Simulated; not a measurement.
ZnTe (F-43m), r2SCAN with spin-orbit coupling, rigid bands: band gap 1.52 eV, N_c = 9.50e17 cm⁻³ and N_v = 1.66e19 cm⁻³ at 300 K, conductivity masses of 0.117 mₑ (electrons) and 0.479 mₑ (holes). Take k_BT = 0.02585 eV.

Problem. What built-in voltage has an abrupt junction with N_A = 1e16 and N_D = 1e17 cm⁻³, all dopants ionised?

Solution. V_bi = E_g/e − (k_BT/e) ln(N_c N_v/(N_A N_D)) = 1.52 − 0.02585 × 9.67 = 1.27 V. It follows the computed gap one for one.

Problem. What thermal injection velocity √(2k_BT/πm) limits a ballistic channel?

Solution. 1.57e7 cm/s for electrons and 7.77e6 cm/s for holes, a ratio of √(m_h/m_e) = 2.02, for dilute carriers.

Problem. Find the intrinsic carrier density and the intrinsic Fermi level.

Solution. n_i = √(N_c N_v) exp(−E_g/2k_BT) = 3.97e18 × exp(−29.40) = 6.8e5 cm⁻³. The level lies (k_BT/2) ln(N_v/N_c) = 37 meV from mid-gap (positive towards the conduction band). Each 0.1 eV added to the gap lowers n_i by a factor of 6.9.

Rigid, parabolic bands with the computed gap; masses take one relaxation time for all states.
